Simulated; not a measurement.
```yaml
crystal:
  lattice:
    - [6.74854, -0.03518, -0.01231]
    - [-3.40473, 5.82682, 0.01231]
    - [-0.02062, 0.01190, 11.11269]
  atoms:
    - { symbol: Ga, position: [0.16656, 0.32536, 0.99293] }
    - { symbol: Ga, position: [0.14823, 0.30894, 0.51966] }
    - { symbol: Ga, position: [0.16552, 0.83448, 0.96198] }
    - { symbol: Ga, position: [0.15006, 0.84994, 0.51552] }
    - { symbol: Ga, position: [0.66603, 0.33397, 0.97043] }
    - { symbol: Ga, position: [0.66825, 0.33175, 0.50667] }
    - { symbol: Ga, position: [0.67464, 0.83344, 0.99293] }
    - { symbol: Ga, position: [0.69106, 0.85177, 0.51966] }
    - { symbol: Ga, position: [0.30891, 0.18372, 0.27969] }
    - { symbol: Ga, position: [0.33489, 0.17075, 0.74459] }
    - { symbol: Ga, position: [0.35596, 0.64404, 0.22164] }
    - { symbol: Ga, position: [0.33576, 0.66424, 0.74842] }
    - { symbol: Ga, position: [0.85264, 0.14736, 0.26032] }
    - { symbol: Ga, position: [0.83430, 0.16570, 0.75319] }
    - { symbol: Ga, position: [0.81628, 0.69109, 0.27969] }
    - { symbol: Ga, position: [0.82925, 0.66511, 0.74459] }
    - { symbol: N, position: [0.16367, 0.31894, 0.17967] }
    - { symbol: N, position: [0.16199, 0.32894, 0.69617] }
    - { symbol: As, position: [0.16401, 0.83599, 0.17420] }
    - { symbol: N, position: [0.16541, 0.83459, 0.69479] }
    - { symbol: As, position: [0.66694, 0.33306, 0.18674] }
    - { symbol: N, position: [0.66896, 0.33104, 0.68846] }
    - { symbol: N, position: [0.68106, 0.83633, 0.17967] }
    - { symbol: N, position: [0.67106, 0.83801, 0.69617] }
    - { symbol: N, position: [0.32692, 0.17227, 0.45743] }
    - { symbol: N, position: [0.33462, 0.17130, 0.92102] }
    - { symbol: As, position: [0.33118, 0.66882, 0.43230] }
    - { symbol: N, position: [0.33736, 0.66264, 0.93111] }
    - { symbol: N, position: [0.83686, 0.16314, 0.44749] }
    - { symbol: N, position: [0.83521, 0.16479, 0.93245] }
    - { symbol: N, position: [0.82773, 0.67308, 0.45743] }
    - { symbol: N, position: [0.82870, 0.66538, 0.92102] }
```

The mixing enthalpy is taken against the end members in the wurtzite type (which need not be the stable form of GaAs), relaxed in the same cell and mesh.

All values below come from PBE (plane waves to 420 eV, PAW). Scalar-relativistic, without spin–orbit coupling; PBE gaps are too small against experiment. Its k-point mesh 4×4×2, Fermi–Dirac width 0.01 eV.

Give the composition and order of this alloy cell, and its volume, bond lengths, mixing enthalpy and gap.

A 32-atom cell of Ga(N,As) started in the wurtzite structure, site fractions N 0.812, As 0.188, short-range order -0.03 among the nearest mixed sites of the first mixed sublattice (0 is random, a negative value favours unlike neighbours), space group Cm at the end.
The volume per atom is 13.61 Å³. The Ga–N bonds (within 1.22 times the sum of covalent radii) comes out as 2.018 Å on average, from 1.954 to 2.089 (52). The As–Ga bonds (within 1.22 times the sum of covalent radii) is 2.337 Å on average, from 2.303 to 2.404 (12). The mixing enthalpy per site of the mixed sublattice is 419 meV and the departure of the mean lattice parameter from Vegard's line is under 0.15 %, inside the noise of the relaxations. The PBE gap over the mesh and listed points off it is closed or nearly so.
